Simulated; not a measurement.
Band offset of BaTiO3/SrHfO3 (001) on KTaO3 by the potential line-up, from a (001) superlattice of 4 unit cells of BaTiO3 and 4 of SrHfO3 (both in the cubic perovskite type), in-plane lattice that of KTaO3; the first cation plane of SrHfO3 is replaced by that of BaTiO3, so both interfaces are alike; the cell holds Ba5O24Ti4Hf4Sr3 (BaTiO3 and SrHfO3 held in this type, which need not be the stable form; untilted and non-polar, as the cell's symmetry holds it, where a distortion can lie lower). Offsets are the edge of SrHfO3 less that of BaTiO3.

Levels used, each named beside its values: PBE (plane waves to 420 eV, PAW); HSE06 (plane waves to 420 eV, PAW). Geometries and values that name no level are of the first. No spin–orbit coupling; the runs are not spin-polarised; PBE gaps are too small against experiment. Its k-point mesh 6×6×1, Fermi–Dirac width 0.01 eV. HSE06 ran on meshes of its own (5×5×5); its edges and gaps are taken over the mesh and over extra points off it, mostly where PBE has its edges.

| quantity (eV) | BaTiO3 | SrHfO3 |
|---|---|---|
| valence edge over the bulk's mean potential (HSE06) | 3.532 | 4.463 |
| conduction edge over the same (HSE06) | 6.689 | 9.745 |

In the superlattice the mean electrostatic potential energy in SrHfO3 lies -1.043 eV against that in BaTiO3 (PBE).

Work out the offsets and the type of alignment.

Valence: 4.463 − (3.532) + (-1.043) = -0.112 eV. Conduction: 9.745 − (6.689) + (-1.043) = +2.013 eV. The junction is type I (straddling).
